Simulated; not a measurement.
Take Au in the fcc (Cu type) structure (space group Fm-3m, No. 225; relaxed with 0.1 eV smearing) as the base.

```xyz
1
Lattice="0.0000 2.0790 2.0790 2.0790 0.0000 2.0790 2.0790 2.0790 0.0000" Properties=species:S:1:pos:R:3 pbc="T T T"
Au     0.0000     0.0000     0.0000
```

Cartesian axes are those of the cell as printed.

Computed with PBE, scalar-relativistic without spin-orbit coupling, earlier PAW set.

Strains are applied to the cell and any free atomic positions relax; under biaxial strain the out-of-plane vector relaxes too.

One change was made to it. Results:

The pressure (mean of the normal stresses, compression positive) remains 0.0 GPa; the energy hardly moves; the shortest interatomic distance decreases by 0.006 Å (2.940 Å → 2.934 Å).

**Question.** Which of these changes matches the shifts?
A. uniaxial strain ε_xx = −3.72 %
B. tensor shear ε_yz = −0.20 %
C. biaxial strain +1.07 %, plane normal [111], relaxed out of plane

**Answer.** B, tensor shear ε_yz = −0.20 %. For comparison, the pressure in the other runs: uniaxial strain ε_xx = −3.72 % gives 6.0 GPa; biaxial strain +1.07 %, plane normal [111], relaxed out of plane gives -0.7 GPa.

No phonon test of stability was made.
